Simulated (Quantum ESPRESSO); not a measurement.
Worked example: relaxation of the atoms of zinc-blende GaN (2 atoms in the cell; Ga starts off its site, which lowers the symmetry from F-43m to R3m) in Quantum ESPRESSO.

Method of the run: PBE, SSSP 1.1.2 efficiency (PBE) pseudopotentials (plane waves; Quantum ESPRESSO 7.5).

Input as run:

```fortran
&CONTROL
    calculation = 'relax',
    prefix = 'scf',
    outdir = './tmp/',
    pseudo_dir = './',
    forc_conv_thr = 7.8e-03,
/
&SYSTEM
    ibrav = 0,
    nat = 2,
    ntyp = 2,
    ecutwfc = 70,
    ecutrho = 560,
    occupations = 'smearing',
    smearing = 'fermi-dirac',
    degauss = 0.00147,
/
&ELECTRONS
    conv_thr = 1.0d-10,
    mixing_beta = 0.3,
/
&IONS
/
ATOMIC_SPECIES
Ga    69.7230  Ga.pbe-dn-kjpaw_psl.1.0.0.UPF
N     14.0070  N.pbe-n-radius_5.UPF
CELL_PARAMETERS {angstrom}
   0.0000000000     2.2487000000     2.2487000000
   2.2487000000     0.0000000000     2.2487000000
   2.2487000000     2.2487000000     0.0000000000
ATOMIC_POSITIONS {crystal}
Ga    0.0192560000    0.0192560000    0.0192560000
N     0.2500000000    0.2500000000    0.2500000000
K_POINTS {automatic}
8 8 8  0 0 0
```

Output (repeated stretches shortened):

```
     Self-consistent Calculation

     iteration #  1     ecut=    70.00 Ry     beta= 0.30

     total energy              =    -297.97362773 Ry
     estimated scf accuracy    <       0.56566655 Ry

     iteration #  2     ecut=    70.00 Ry     beta= 0.30

     total energy              =    -298.08571397 Ry
     estimated scf accuracy    <       0.02219857 Ry

     iteration #  3     ecut=    70.00 Ry     beta= 0.30
     c_bands:  1 eigenvalues not converged

     total energy              =    -298.16770001 Ry
     estimated scf accuracy    <       0.03312067 Ry

   [... 17 blocks of this kind left out ...]

     iteration # 21     ecut=    70.00 Ry     beta= 0.30

     total energy              =    -298.16960834 Ry
     estimated scf accuracy    <          1.5E-09 Ry

     iteration # 22     ecut=    70.00 Ry     beta= 0.30
     End of self-consistent calculation

     the Fermi energy is    10.5125 ev

!    total energy              =    -298.16960834 Ry
     estimated scf accuracy    <          4.7E-12 Ry
     smearing contrib. (-TS)   =      -0.00000000 Ry
     internal energy E=F+TS    =    -298.16960834 Ry

     convergence has been achieved in  22 iterations

     Forces acting on atoms (cartesian axes, Ry/au):

     atom    1 type  1   force =    -0.06274180   -0.06274180   -0.06274180
     atom    2 type  2   force =     0.06274180    0.06274180    0.06274180

     Total force =     0.153685     Total SCF correction =     0.000002

     BFGS Geometry Optimization
     Energy error            =      2.4E-02 Ry
     Gradient error          =      6.3E-02 Ry/Bohr

     number of scf cycles    =   1
     number of bfgs steps    =   0

   [... lines left out ...]
     the Fermi energy is    10.6829 ev
!    total energy              =    -298.18325852 Ry
     Total force =     0.000629     Total SCF correction =     0.000004
     bfgs converged in   4 scf cycles and   3 bfgs steps
   [... lines left out ...]
     (criteria: energy <  1.0E-04 Ry, force <  7.8E-03 Ry/Bohr)

     End of BFGS Geometry Optimization

     Final energy             =    -298.1832585174 Ry

     File ./tmp/scf.bfgs deleted, as requested
Begin final coordinates

ATOMIC_POSITIONS (crystal)
Ga               0.0096850126        0.0096850126        0.0096850126
N                0.2595709874        0.2595709874        0.2595709874
End final coordinates

   JOB DONE.
```

The run converged.  The full log also holds: “c_bands:  3 eigenvalues not converged”. The full log also holds: “c_bands:  5 eigenvalues not converged”.

Summary of the result:
| Property | Result |
|---|---|
| Free energy E − TS | -4056.9899 eV |
| Top of the valence band (on the code's own zero) | 9.77 eV |
| Gap on the k-point mesh | 1.79 eV |
| Largest force (vector length) | 0.011 eV/Å |
| Relaxation steps | 3 |

The starting cell has typed, rounded lattice constants, without a prior relaxation at this level. Its lattice was rescaled by up to half a per cent. For this run, on top of that: one atom moved by 0.15 angstrom. The relaxation holds the cell fixed and brings the atoms back very nearly to their ideal zinc-blende separation.

Cost on one core of a shared machine: roughly 4 min.
